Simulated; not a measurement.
# A constructed model of the (111)B surface of zinc-blende GaAs (in the relaxation 1 As–Ga bonds broke), As-terminated, 2x2 O adatom at H3 (bottom of the slab: 3 H on 4 bottom sites)

The numbers are results of PBE (plane waves to 420 eV, PAW), not measurements.

Set-up: 36 atoms, 13.3 Å thick at the start with caps and adatoms (thin: gaps and levels are the slab's own); mesh 3x3x1; 0.025 eV smearing; dipole correction on; 8 atoms held, the rest relaxed; symmetry of the start imposed; spin-polarised, no spin-orbit, no U. The slab shows no gap on its mesh. The starting moment vanished. In PBE it lies 0.12 eV a 1x1 cell over the lowest computed structure of the same composition (2x2 O adatom at T4).

| Quantity | Result |
|---|---|
| work function of the top face | 5.07 eV |
| energy released by relaxation | 2.20 eV |
| cost | about 50 core-minutes (a rough figure) |
